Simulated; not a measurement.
Start of a relaxation of (MgTe)12/(CdTe)3 zinc blende (111) superlattice on InSb (MgTe held in this type, which need not be the stable form):

```yaml
crystal:
  lattice:
    - [4.69247, 0.00000, 0.00000]
    - [-2.34624, 4.06380, 0.00000]
    - [0.00000, 0.00000, 56.00796]
  atoms:
    - { symbol: Mg, position: [0.00000, 0.00000, 0.00000] }
    - { symbol: Te, position: [0.00000, 0.00000, 0.04971] }
    - { symbol: Mg, position: [0.33333, 0.66667, 0.06628] }
    - { symbol: Te, position: [0.33333, 0.66667, 0.11599] }
    - { symbol: Mg, position: [0.66667, 0.33333, 0.13256] }
    - { symbol: Te, position: [0.66667, 0.33333, 0.18227] }
    - { symbol: Mg, position: [0.00000, 0.00000, 0.19884] }
    - { symbol: Te, position: [0.00000, 0.00000, 0.24855] }
    - { symbol: Mg, position: [0.33333, 0.66667, 0.26512] }
    - { symbol: Te, position: [0.33333, 0.66667, 0.31483] }
    - { symbol: Mg, position: [0.66667, 0.33333, 0.33140] }
    - { symbol: Te, position: [0.66667, 0.33333, 0.38112] }
    - { symbol: Mg, position: [0.00000, 0.00000, 0.39769] }
    - { symbol: Te, position: [0.00000, 0.00000, 0.44740] }
    - { symbol: Mg, position: [0.33333, 0.66667, 0.46397] }
    - { symbol: Te, position: [0.33333, 0.66667, 0.51368] }
    - { symbol: Mg, position: [0.66667, 0.33333, 0.53025] }
    - { symbol: Te, position: [0.66667, 0.33333, 0.57996] }
    - { symbol: Mg, position: [0.00000, 0.00000, 0.59653] }
    - { symbol: Te, position: [0.00000, 0.00000, 0.64624] }
    - { symbol: Mg, position: [0.33333, 0.66667, 0.66281] }
    - { symbol: Te, position: [0.33333, 0.66667, 0.71252] }
    - { symbol: Mg, position: [0.66667, 0.33333, 0.72909] }
    - { symbol: Te, position: [0.66667, 0.33333, 0.77880] }
    - { symbol: Cd, position: [0.00000, 0.00000, 0.79585] }
    - { symbol: Te, position: [0.00000, 0.00000, 0.84701] }
    - { symbol: Cd, position: [0.33333, 0.66667, 0.86406] }
    - { symbol: Te, position: [0.33333, 0.66667, 0.91522] }
    - { symbol: Cd, position: [0.66667, 0.33333, 0.93227] }
    - { symbol: Te, position: [0.66667, 0.33333, 0.98343] }
```

These are PBE (plane waves to 420 eV, PAW) values and carry that method's errors. Spin–orbit coupling is left out. Its k-point mesh 6×6×1, Fermi–Dirac width 0.01 eV.

Held fixed: cell quantities a, b, angles; free forces relaxed under 0.02 eV/Å.

Problem. What does it relax into, and how much energy is released?

Solution. The energy falls by 0.046 eV, and the end has space group P3m1, which the start had and the run cannot lower.

```yaml
crystal:
  lattice:
    - [4.69247, 0.00000, 0.00000]
    - [-2.34624, 4.06380, 0.00000]
    - [0.00000, 0.00000, 55.82754]
  atoms:
    - { symbol: Mg, position: [0.00000, 0.00000, 0.99943] }
    - { symbol: Te, position: [0.00000, 0.00000, 0.05005] }
    - { symbol: Mg, position: [0.33333, 0.66667, 0.06579] }
    - { symbol: Te, position: [0.33333, 0.66667, 0.11635] }
    - { symbol: Mg, position: [0.66667, 0.33333, 0.13207] }
    - { symbol: Te, position: [0.66667, 0.33333, 0.18263] }
    - { symbol: Mg, position: [0.00000, 0.00000, 0.19836] }
    - { symbol: Te, position: [0.00000, 0.00000, 0.24892] }
    - { symbol: Mg, position: [0.33333, 0.66667, 0.26465] }
    - { symbol: Te, position: [0.33333, 0.66667, 0.31521] }
    - { symbol: Mg, position: [0.66667, 0.33333, 0.33094] }
    - { symbol: Te, position: [0.66667, 0.33333, 0.38149] }
    - { symbol: Mg, position: [0.00000, 0.00000, 0.39722] }
    - { symbol: Te, position: [0.00000, 0.00000, 0.44777] }
    - { symbol: Mg, position: [0.33333, 0.66667, 0.46349] }
    - { symbol: Te, position: [0.33333, 0.66667, 0.51404] }
    - { symbol: Mg, position: [0.66667, 0.33333, 0.52976] }
    - { symbol: Te, position: [0.66667, 0.33333, 0.58031] }
    - { symbol: Mg, position: [0.00000, 0.00000, 0.59603] }
    - { symbol: Te, position: [0.00000, 0.00000, 0.64658] }
    - { symbol: Mg, position: [0.33333, 0.66667, 0.66232] }
    - { symbol: Te, position: [0.33333, 0.66667, 0.71289] }
    - { symbol: Mg, position: [0.66667, 0.33333, 0.72851] }
    - { symbol: Te, position: [0.66667, 0.33333, 0.77904] }
    - { symbol: Cd, position: [0.00000, 0.00000, 0.79600] }
    - { symbol: Te, position: [0.00000, 0.00000, 0.84731] }
    - { symbol: Cd, position: [0.33333, 0.66667, 0.86419] }
    - { symbol: Te, position: [0.33333, 0.66667, 0.91557] }
    - { symbol: Cd, position: [0.66667, 0.33333, 0.93254] }
    - { symbol: Te, position: [0.66667, 0.33333, 0.98397] }
```
